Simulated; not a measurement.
```xyz
36
Lattice="4.4260 0.0000 0.0000 -2.2130 3.8331 0.0000 0.0000 0.0000 65.1027" Properties=species:S:1:pos:R:3 pbc="T T T"
Hg     0.0000     0.0000     0.0016
Se     0.0000     0.0000     2.7190
Hg     0.0000     5.1108     3.6214
Se     0.0000     5.1108     6.3320
Hg     0.0000     2.5554     7.2347
Se     0.0000     2.5554     9.9464
Hg     0.0000     0.0000    10.8490
Se     0.0000     0.0000    13.5608
Hg     0.0000     5.1108    14.4633
Se     0.0000     5.1108    17.1748
Hg     0.0000     2.5554    18.0794
Se     0.0000     2.5554    20.7977
Hg     0.0000     5.1108    21.7025
Se     0.0000     5.1108    24.4199
Hg     0.0000     2.5554    25.3223
Se     0.0000     2.5554    28.0329
Hg     0.0000     0.0000    28.9356
Se     0.0000     0.0000    31.6473
Hg     0.0000     5.1108    32.5499
Se     0.0000     5.1108    35.2617
Hg     0.0000     2.5554    36.1642
Se     0.0000     2.5554    38.8757
Hg     0.0000     0.0000    39.7803
Se     0.0000     0.0000    42.4986
Hg     0.0000     2.5554    43.4034
Se     0.0000     2.5554    46.1208
Hg     0.0000     0.0000    47.0232
Se     0.0000     0.0000    49.7338
Hg     0.0000     5.1108    50.6365
Se     0.0000     5.1108    53.3483
Hg     0.0000     2.5554    54.2508
Se     0.0000     2.5554    56.9626
Hg     0.0000     0.0000    57.8651
Se     0.0000     0.0000    60.5766
Hg     0.0000     5.1108    61.4812
Se     0.0000     5.1108    64.1995
```

Calculation: PBE (plane waves to 420 eV, PAW). No spin–orbit coupling; with elements this heavy it can move edges by tenths of an eV. Its k-point mesh 12×12×1, Fermi–Dirac width 0.01 eV.

Task: Which polytype is this, and how does it compare with the cubic form?

Result: HgSe 18R (hcccch), stacking ACBACBCBACBABACBAC, hexagonality 33 %, space group R3m (a stacking that need not occur in nature); +2.0 meV/atom against 3C, layer spacing over a = 0.8172 (ideal 0.8165).
